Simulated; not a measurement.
End structure of the (100) (indexed on the two-atom tetragonal cell) surface of TiAl in its 1x1 cell (cut with top plane Ti, bottom plane Ti), outermost plane spacing 1.41 Å in the ideal cut (one of several cuts of this face), with 1 Ti a cell over the bulk's ratio:

```
CELL_PARAMETERS angstrom
      2.82550     0.00000     0.00000
      0.00000     4.06718     0.00000
      0.00000     0.00000    27.50000
ATOMIC_POSITIONS crystal
  Ti 0.50000 0.50000 0.29959
  Al 0.00000 0.00000 0.34564
  Ti 0.50000 0.50000 0.39753
  Al 0.00000 0.00000 0.44895
  Ti 0.50000 0.50000 0.50000
  Al 0.00000 0.00000 0.55105
  Ti 0.50000 0.50000 0.60247
  Al 0.00000 0.00000 0.65436
  Ti 0.50000 0.50000 0.70041
```

Model: 9-atom slab, Al4Ti5, 11.3 Å thick at the start, 13x9x1 mesh, Fermi-Dirac 0.1 eV, dipole correction, single point; on the structure that PBE left under its start's symmetry; no spin, no spin-orbit, no U.

Task: Estimate the work function of the top face that the program with r2SCAN, at the PBE geometry returns for this input.

Result: 3.25 eV
